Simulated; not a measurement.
wurtzite ZnS, (0001) cell, strained to CdS +3.0% (ZnS held in this type, which need not be the stable form; held in plane at the lattice of CdS strained by +3 %): strain +12.41 and +12.41 % in plane, -6.42 % along the normal after relaxing.

```xyz
4
Lattice="4.3222 0.0000 0.0000 -2.1611 3.7431 0.0000 0.0000 0.0000 5.8995" Properties=species:S:1:pos:R:3 pbc="T T T"
Zn     0.0000     2.4954    -0.0643
S      0.0000     2.4954     2.2825
Zn     2.1611     1.2477     2.8854
S      2.1611     1.2477     5.2323
```

Methods: PBE (plane waves to 420 eV, PAW); PBE with spin-orbit coupling (plane waves to 420 eV, PAW); HSE06 (plane waves to 420 eV, PAW); HSE06 with spin-orbit coupling (plane waves to 420 eV, PAW). Geometries and values that name no level are of the first. Values not marked SOC have no spin–orbit coupling; PBE gaps are too small against experiment. Its k-point mesh 9×9×6, Fermi–Dirac width 0.01 eV. HSE06 ran on meshes of its own (6×6×4, 6×6×3); its edges and gaps are taken over the mesh and over extra points off it, mostly where PBE has its edges.

All levels ran on one geometry.

| level | mesh | gap (eV) | valence edge over the mean potential (eV) | conduction edge (eV) |
|---|---|---|---|---|
| PBE | 9×9×6 | 1.27 | 0.85 | 2.12 |
| HSE06 | 6×6×4 | [?] | [?] | [?] |
| PBE+SOC | 9×9×6 | 1.25 | 0.86 | 2.12 |
| HSE06+SOC | 6×6×3 | [?] | [?] | [?] |

What belongs in the gaps?


- HSE06, gap (eV): 2.35
- HSE06, valence edge over the mean potential (eV): 0.19
- HSE06, conduction edge (eV): 2.54
- HSE06+SOC, gap (eV): 2.34
- HSE06+SOC, valence edge over the mean potential (eV): 0.21
- HSE06+SOC, conduction edge (eV): 2.54
